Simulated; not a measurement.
Start from ZnF2 in the rutile structure (space group P4_2/mnm, No. 136).

```yaml
crystal:
  lattice:
    - [4.80114, 0.00000, 0.00000]
    - [0.00000, 4.80114, 0.00000]
    - [0.00000, 0.00000, 3.17490]
  atoms:
    - { symbol: Zn, position: [0.00000, 0.00000, 0.00000] }
    - { symbol: Zn, position: [0.50000, 0.50000, 0.50000] }
    - { symbol: F, position: [0.30440, 0.30440, 0.00000] }
    - { symbol: F, position: [0.80440, 0.19560, 0.50000] }
    - { symbol: F, position: [0.19560, 0.80440, 0.50000] }
    - { symbol: F, position: [0.69560, 0.69560, 0.00000] }
```

Cartesian axes are those of the cell as printed.

Calculations: PBE (PAW, spin-orbit coupling left out).

For the base:

- Shortest interatomic distance: 2.067 Å
- Band gap: 3.52 eV
- Electron mass: 0.41 mₑ along c, 0.45 mₑ across (at Γ)

The change: uniaxial strain ε_xx = +0.60 %, all other strain components held at zero; the atoms relax in the strained cell.

Q: Estimate the effect on the stress, shortest interatomic distance, band gap and electron mass.

A: The stress (xx, yy, zz, yz, xz, xy; compression positive) is (-0.65, -0.46, -0.48, 0.00, 0.00, 0.00) GPa; the shortest interatomic distance increases by 0.004 Å (2.067 Å → 2.071 Å); the band gap is nearly the same (3.52 eV against 3.51 eV); the electron mass goes from 0.41 mₑ along c, 0.45 mₑ across (at Γ) to 0.41 mₑ along z, 0.45 mₑ across (at Γ).

Masses are band curvatures over ±0.01 Å⁻¹ around the edge. Stability against distortions was not tested.
